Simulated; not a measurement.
An input (PBEsol (PAW, no spin-orbit coupling)):

Input:
```yaml
crystal:
  lattice:
    - [4.9838996815, 0, 0]
    - [2.4919498407, 4.3161837341, 0]
    - [0, 0, 4.0447188374]
  atoms:
    - { symbol: Mn, position: [0.1568586239, 0.1568586239, 0.75] }
    - { symbol: Mn, position: [0.1568586239, 0.6862827522, 0.75] }
    - { symbol: Mn, position: [0.6862827522, 0.1568586239, 0.75] }
    - { symbol: Mn, position: [0.8431413761, 0.8431413761, 0.25] }
    - { symbol: Mn, position: [0.8431413761, 0.3137172478, 0.25] }
    - { symbol: Mn, position: [0.3137172478, 0.8431413761, 0.25] }
    - { symbol: Ir, position: [0.6666666667, 0.6666666667, 0.75] }
    - { symbol: Ir, position: [0.3333333333, 0.3333333333, 0.25] }
basis: { ecutwfc: 420, ecutrho_ratio: 4, xc_grid: 2, fft_grid_basis: typed }
kpoints: { mp_grid: { grid: [11, 11, 12] } }
hamiltonian:
  xc: pbesol
  dispersion: none
  pseudopotentials: { kind: paw }
scf: { occupations: { method: fermi_dirac, width: 0.05 } }
relax: { f_tol: 0.005, max_steps: 50, cell: { stress_tol: 0.01, fix: [a, b, gamma] } }
output: { forces: true, stress: true }
checkpoint: { write: state.ck, write_every: 1000 }
```

Q: Which symmetry and how many k-points will the program report, and about how many plane waves at Γ?

A: Space group P63/mmc (ITA 194) with 24 operations, k-points 112 of 1452, and 1687 plane waves at Γ.

Q: And the final pressure?

A: 11.98 GPa (compression positive).

The cells carry an imposed strain or load. Whether these cells are dynamically stable was not tested. The final runs are not spin-polarised: a ferromagnetic start lost its moments in the unstrained cell, and antiferromagnetic order, which the known cubic phase of Mn$_{3}$Ir has, was not tried. The pressure holds for this non-magnetic state only. The cell was made from Mn$_{3}$Ir (space group P6_3/mmc, No. 194; treated as non-magnetic; a cell from a computed database, its experimental status unchecked) by this change: biaxial strain −2.37 %, plane normal [001], relaxed out of plane.
